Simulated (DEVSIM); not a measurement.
System: Pd/ZrO2/p-In0.53Ga0.47As capacitor, at 300 K.

```tsv
layer (left to right)	material	thickness (nm)	Na (cm⁻³)
1	ZrO2	11.0	-
2	In0.53Ga0.47As	15000	1.5e15
```

Metal gate on the left, work function 5.2 eV. Fixed charge at the semiconductor interface 0 cm⁻² (in units of +e); no interface traps.

Constants are typed, rounded textbook-type inputs, not results; the design itself was drawn at random and stands for no fabricated device. Values at 300 K; Nc and Nv go as T^1.5, mobilities as T to minus their exponent, the gap by Varshni's rule with the affinity fixed.

```
parameter         ZrO2  In0.53Ga0.47As
----------------  ----  --------------
gap (eV)           5.7            0.74
affinity (eV)      2.6            4.51
permittivity        25            13.9
Nc (cm⁻³)            -          2.1e17
Nv (cm⁻³)            -          7.7e18
Varshni α (eV/K)     -         0.00035
Varshni β (K)        -             190
```

Model (solved in DEVSIM): 1D Poisson equation in equilibrium, Boltzmann statistics, complete ionisation; no quantum confinement or tunnelling. Metal contacts follow the ideal Schottky-Mott rule: no Fermi-level pinning, no interface dipoles.

The temperature was swept, all else fixed.

```csv
temperature (K),flat-band voltage (V),minimum of the low-frequency capacitance (μF/cm²),threshold voltage (band bending 2φF) (V)
250,0.11,?,?
300,0.17,0.0236,0.57
350,0.23,0.0291,0.54
400,0.29,0.0390,0.51
450,0.35,0.0595,0.48
500,0.40,0.0954,0.46
```

Question: Some entries are withheld; supply them.

Answer: 
- 250, minimum of the low-frequency capacitance (μF/cm²): 0.0203
- 250, threshold voltage (band bending 2φF) (V): 0.60
